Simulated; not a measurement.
The starting structures come from a database of crystals and need not be the phases stable at ambient conditions.

 Where the default PAW files enter, the runs use the earlier of the program's two default sets.

By LDA and PBEsol, the system below comes out a metal.

```xyz
2
Lattice="2.8202 0.0000 0.0000 -1.1802 5.0550 0.0000 0.0129 0.6368 2.7425" Properties=species:S:1:pos:R:3 pbc="T T T"
Au     1.5589     1.5937     0.8972
Au     0.0940     4.0981     1.8453
```

Space group of this cell: P-1. The cell is taken as given; by PBEsol its mean pressure is -8.1 GPa.

The current runs along the normal of the first two printed vectors. All runs by the program, plane waves and PAW, without spin-orbit coupling; the base is PBEsol.

| run | mean pressure (GPa) | G/A, both spins (10¹⁵ S/m²) |
|---|---|---|
| base | -8.1 | 0.81 |
| all lengths scaled by 0.98 | -0.5 | 0.84 |
| all lengths scaled by 1.02 | -13.0 | (withheld) |
| lda in place of pbesol | -11.9 | 0.82 |
| lengths across the current scaled by 0.98, ions clamped | -3.3 | 0.82 |
| lengths across the current scaled by 1.02, ions clamped | -11.5 | 0.80 |
| lengths along the current scaled by 0.97, ions clamped | -4.3 | 0.85 |
| lengths along the current scaled by 1.03, ions clamped | -10.7 | (withheld) |

Question: Fill in the missing entries.

Answer: 
- all lengths scaled by 1.02, G/A, both spins (10¹⁵ S/m²): 0.78
- lengths along the current scaled by 1.03, ions clamped, G/A, both spins (10¹⁵ S/m²): 0.78
